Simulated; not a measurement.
**rock-salt TiN (0 0 1) on zinc-blende InAs (0 0 1) (film strained to the substrate, faces as cut)**

A periodic stack without vacuum, rock-salt TiN (0 0 1) on zinc-blende InAs (0 0 1) (film strained to the substrate, faces as cut): substrate slab As6In5, film N12Ti12, surface cells [[1, 0], [1, 1]] and [[0, -1], [2, 1]], film strained by +3.0 and +3.0 %, faces As/As and NTi/NTi as cut (like faces can put a slab off its formula).

The start was prepared with a machine-learned potential, and the result is one local minimum, with the in-plane cell held and forces under 0.04 eV/Å; the film can end far from its bulk form.

The numbers are results of PBE (plane waves to 420 eV, PAW), not measurements. Spin–orbit coupling is left out; the runs are not spin-polarised; PBE gaps are too small against experiment. Its k-point mesh 7×7×1, Fermi–Dirac width 0.05 eV.

- interface area = 19.1 Å²
- period = 31.13 Å
- gaps between the outermost planes at the two interfaces = 2.57 and 2.55 Å
- As–Ti contacts across the interfaces within 1.22 times the sum of covalent radii = 2, mean 2.57 Å

```
CELL_PARAMETERS angstrom
      4.37077    -0.00058    -0.16655
     -0.00075     4.37380    -0.03495
     -2.98081    -1.70140    31.28244
ATOMIC_POSITIONS crystal
  As 0.00224 0.49119 0.14177
  As 0.39772 0.95251 0.04286
  As 0.19576 0.58317 0.33998
  As 0.59838 0.03829 0.24091
  As 0.38647 0.66792 0.53805
  As 0.79274 0.12797 0.43914
  In 0.05048 0.01313 0.19122
  In 0.45436 0.47522 0.09139
  In 0.24526 0.10536 0.38968
  In 0.64817 0.56050 0.29045
  In 0.83979 0.65070 0.48954
  N  0.05333 0.23479 0.68853
  N  0.55377 0.73518 0.68922
  N  0.49348 0.20631 0.62388
  N  0.98803 0.70543 0.62282
  N  0.18302 0.29526 0.82408
  N  0.68311 0.79539 0.82411
  N  0.61908 0.26586 0.75747
  N  0.11887 0.76531 0.75718
  N  0.31172 0.36268 0.95853
  N  0.81180 0.84755 0.95747
  N  0.74913 0.32501 0.89298
  N  0.24862 0.82557 0.89225
  Ti 0.55398 0.23485 0.68904
  Ti 0.05420 0.73539 0.69000
  Ti 0.99200 0.20671 0.62501
  Ti 0.48886 0.70446 0.62066
  Ti 0.68396 0.29494 0.82507
  Ti 0.18266 0.79583 0.82370
  Ti 0.11858 0.26529 0.75675
  Ti 0.61870 0.76508 0.75727
  Ti 0.81008 0.35568 0.95646
  Ti 0.31395 0.85267 0.96093
  Ti 0.24815 0.32569 0.89182
  Ti 0.74795 0.82381 0.89195
```
